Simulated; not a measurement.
Starting structure for a constructed model of the (110) surface of bcc Nb, a layer of Co in place of the third plane (bottom of the slab: a bare face, its two planes held).

```
CELL_PARAMETERS angstrom
      2.86732     0.00000     0.00000
     -0.95577     2.70334     0.00000
      0.00000     0.00000    27.50000
ATOMIC_POSITIONS crystal
  Nb 0.50000 0.50000 0.29546
  Nb 0.00000 0.00000 0.38059
  Nb 0.50000 0.50000 0.46572
  Co 0.00000 0.00000 0.54257
  Nb 0.50000 0.50000 0.61941
  Nb 0.00000 0.00000 0.70454
```

Computed with PBE (plane waves to 420 eV, PAW).

Set-up: 6 atoms, 11.2 Å thick at the start; mesh 14x14x1; 0.1 eV smearing; dipole correction on; 2 atoms held, the rest relaxed; symmetry of the start imposed; spin-polarised, no spin-orbit, no U. Held atoms (counted from 1): 1, 2.

Problem. Which atoms move most when this structure relaxes, how far, and what energy is gained?

Solution. the energy falls by 0.17 eV. The run ends with a moment of 0.7 μB a cell. In PBE it is, or lies within 0.01 eV a 1x1 cell of, the lowest of the 2 structures of its composition computed so far; larger cells were not tried. Moves over a fifth of the largest (Å, atoms counted from 1):

```csv
atom,Δx,Δy,Δz
Nb6,0.00,0.00,-0.49
Nb5,0.00,0.00,-0.38
Co4,0.00,0.00,-0.21
```

Path of the relaxation:

```csv
step,E − E_final (eV),largest force component (eV/Å)
1,0.170,0.611
2,0.071,0.422
3,0.011,0.166
4,0.000,0.007
5,0.000,0.007
```
